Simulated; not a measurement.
NiAs-type NiAs was calculated with PBE-D4 (PAW).

Numerical settings: plane-wave cutoff 520 eV, 18×18×12 k mesh (along the axes of the cell as run), Fermi–Dirac smearing 0.05 eV, no spin polarisation, scalar-relativistic PAW data made under PBE.

Shape and atoms are relaxed at each volume.

Pressure at four volumes; x = ln(V/14.030 Å³). One pressure is withheld.

```csv
V (Å³/atom),x,P (GPa)
13.468,-0.0409,?
13.749,-0.0202,3.08
14.030,0.0000,0.00
14.591,0.0392,-5.13
```

**Question.** Pass a parabola P(x) through the three rows shown, estimate the bulk modulus and its pressure derivative near zero pressure, and predict the withheld pressure.

**Answer.** Slopes between the rows: (0.00 − (3.08))/(0.0000 − (-0.0202)) = -152.48 and (-5.13 − (0.00))/(0.0392 − (0.0000)) = -130.87 GPa. Their difference over the span 0.0594 is c = 21.61/0.0594 = 363.8 GPa, so P(x) = 3.08 + (-152.48)(x − (-0.0202)) + 363.8 (x − (-0.0202))(x − (0.0000)). At the middle row B = −dP/dx = −[-152.48 + 363.8 × 0.0202] = 145.1 GPa, and B′ = dB/dP = 2c/B = 5.0. At x = -0.0409 the parabola gives 6.54 GPa; the run gives 6.56 GPa. The Birch–Murnaghan fit to the energies at all volumes has B0 = 145 GPa and B′ = 5.2.

Note: the bulk modulus comes from volumes at which shape and atoms were relaxed.
